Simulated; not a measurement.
Defect: O vacancy in wurtzite BeO, neutral cell. The step: one O atom jumps into the vacancy from a nearby O site; the atom moves 2.68 Å along (0.33, -0.33, 0.50) of the unit cell; the moving atom starts with neighbours 3 Be at 1.65, Be at 1.68 Å and ends with 3 Be at 1.65, Be at 1.67 Å. DFT values are from the program (plane-wave PAW, 420 eV unless said) in a cell of 72 host sites, spin-restricted, static, with no finite-size correction. The charge state is imposed; whether it is stable for some Fermi level was not computed. Forms of the defect that were not tried may lie lower. For the PBE band: the saddle point's order was not checked, and it lies on a symmetry element of the cell, where a band can be held.

| Level | Forward barrier (eV) | Cost of the band or of the saddle's single point |
|---|---|---|
| CHGNet universal potential (has no charge state), its own band | 1.64 | - |
| PBE, the Γ point alone, band relaxed | 4.66 | about 7 core-minutes (a rough figure) |
| PBE, a 2×2×2 k-point mesh shifted by half a step along c, same geometries | 4.85 | about 70 core-seconds (a rough figure) |
| r2SCAN at 500 eV, the Γ point alone, same geometries | 5.02 | about 40 core-seconds (a rough figure) |

The program is a quantum-chemistry and plane-wave code.
